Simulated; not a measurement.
Consider FeGe (space group P2_13, No. 198; a = 4.6642 Å; ferromagnetic).

Method: PBE (PAW, no spin-orbit coupling).

For the base:

```
Property                        Result
-----------------------------  -------
Shortest interatomic distance  2.367 Å
```

Modification: the non-magnetic state is imposed and the cell is relaxed again.

Problem. What happens to the energy relative to the base and shortest interatomic distance?

Solution. The energy goes up by 0.02 eV/atom; the shortest interatomic distance rises by 0.0024 Å, from 2.367 Å to 2.370 Å, although the cell shrinks (a from 4.664 Å to 4.642 Å) and the three next-shortest Fe–Ge contacts of each atom shorten from 2.425 Å to 2.391 Å.

Other magnetic orders, which the real material may have, were not ruled out. No phonon test of stability was made. Spin-polarised in the final run: base; the other runs are not.
